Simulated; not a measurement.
Take HgS (space group P3_221, No. 154; a = 4.1387 Å, c = 9.4079 Å; made of chains) as the base.

Levels (PAW): PBEsol (420 eV, no spin-orbit coupling); r2SCAN (500 eV, spin-orbit coupling left out); HSE06 (420 eV, scalar-relativistic without spin-orbit coupling).

At the geometry relaxed with PBEsol, these levels gave the following band gaps, in shuffled order: (a) 2.10 eV, (b) 1.57 eV, (c) 1.23 eV.

Q: Match each gap to its level.

A: (a) HSE06; (b) r2SCAN; (c) PBEsol.

Single points use the geometry relaxed with PBEsol. HSE06 gaps are upper bounds (no full band path). Spin-orbit coupling, missing from the scalar runs, can matter with Hg. No phonon test of stability was made. No dispersion term is included in the PBEsol runs.
